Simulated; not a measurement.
Take Al2CdS4 (space group I-4, No. 82; a = 5.521 Å, c = 10.154 Å) as the base. Axes: x, y, z lie along a, b, c of the conventional cell.

Method: PBEsol/PAW, no spin-orbit coupling.

For the base:

- Band gap = 2.82 eV
- Pressure = 0.00 GPa
- Electron mass = 0.36 mₑ along c, 0.23 mₑ across (at Γ)

One thing is altered: the cell is compressed by 3.00 % along z with no lateral relaxation, atoms relaxed at fixed cell.

Task: What happens to the band gap?

Result: The band gap increases by 0.05 eV, from 2.82 eV to 2.87 eV.

Task: Predict the new pressure.

Result: The pressure (mean of the normal stresses, compression positive) goes from zero to 1.32 GPa.

Task: How does this affect the energy relative to the base?

Result: The energy grows by 3.5 meV/atom.

Task: What does the calculation give for the electron mass after the change?

Result: The electron mass goes from 0.36 mₑ along c, 0.23 mₑ across (at Γ) to 0.52 mₑ along z, 0.23 mₑ across (at Γ).

The cells carry an imposed strain or load. Masses are band curvatures over ±0.01 Å⁻¹ around the edge. No phonon test of stability was made.
